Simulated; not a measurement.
Starting structure for H on the 1x1 (100) surface of monoclinic ZrO2 (cut with top plane 2 O), one in a 1x1 cell, started at the site 'bridge O-O (span 5.2 Å)'.

Host crystal: monoclinic ZrO2, with a band gap (PBE, scalar-relativistic without spin-orbit coupling).

```
CELL_PARAMETERS angstrom
      5.24177     0.00000     0.00000
      0.00000     5.37884     0.00000
      0.00000     0.00000    29.00000
ATOMIC_POSITIONS crystal
  O  0.19624 0.87249 0.33776
  O  0.30376 0.37249 0.33776
  Zr 0.07348 0.16444 0.37438
  Zr 0.42652 0.66444 0.37438
  O  0.74107 0.90195 0.40069
  O  0.75893 0.40195 0.40069
  O  0.24260 0.43749 0.42438
  O  0.25740 0.93749 0.42438
  Zr 0.55443 0.17422 0.45111
  Zr 0.94557 0.67422 0.45111
  O  0.66766 0.50149 0.48762
  O  0.83234 0.00149 0.48762
  O  0.16766 0.67438 0.51238
  O  0.33234 0.17438 0.51238
  Zr 0.05443 0.00165 0.54889
  Zr 0.44557 0.50165 0.54889
  O  0.74260 0.73839 0.57562
  O  0.75740 0.23839 0.57562
  O  0.24107 0.27393 0.59931
  O  0.25893 0.77393 0.59931
  Zr 0.57348 0.01144 0.62562
  Zr 0.92652 0.51144 0.62562
  O  0.69624 0.30339 0.66224
  O  0.80376 0.80339 0.66224
  H  0.19624 0.30339 0.66361
```

All values below come from PBE (plane waves to 420 eV, PAW).

Model: 25-atom slab, 9.4 Å thick at the start under the adsorbate (thin: gaps and levels are the slab's own), 4x4x1 mesh, Fermi-Dirac 0.01 eV, dipole correction, 12 atoms held, the rest relaxed; no symmetry held; spin-polarised, no spin-orbit, no U, no dispersion correction. Held atoms (counted from 1): 1, 2, 3, 4, 5, 6, 7, 8, 9, 10, 11, 12.

Which atoms move most when this structure relaxes, how far, and what energy is gained?

the energy falls by 1.58 eV. The run ends with a moment of 0.0 μB a cell. At the end it is bonded to O. In PBE it is, or lies within 0.03 eV of, the lowest of the starts that converged. Moves over a fifth of the largest (Å, atoms counted from 1):

```tsv
atom	Δx	Δy	Δz
H25	2.29	0.33	0.87
```

Path of the relaxation:

```json
[
 {"step": "1", "E − E_final (eV)": "1.583", "largest force component (eV/Å)": "0.515"},
 {"step": "4", "E − E_final (eV)": "1.426", "largest force component (eV/Å)": "0.193"},
 {"step": "7", "E − E_final (eV)": "1.353", "largest force component (eV/Å)": "0.106"},
 {"step": "10", "E − E_final (eV)": "1.083", "largest force component (eV/Å)": "1.364"},
 {"step": "13", "E − E_final (eV)": "0.346", "largest force component (eV/Å)": "2.209"},
 {"step": "16", "E − E_final (eV)": "0.034", "largest force component (eV/Å)": "0.346"},
 {"step": "19", "E − E_final (eV)": "0.002", "largest force component (eV/Å)": "0.076"},
 {"step": "22", "E − E_final (eV)": "0.000", "largest force component (eV/Å)": "0.017"}
]
```
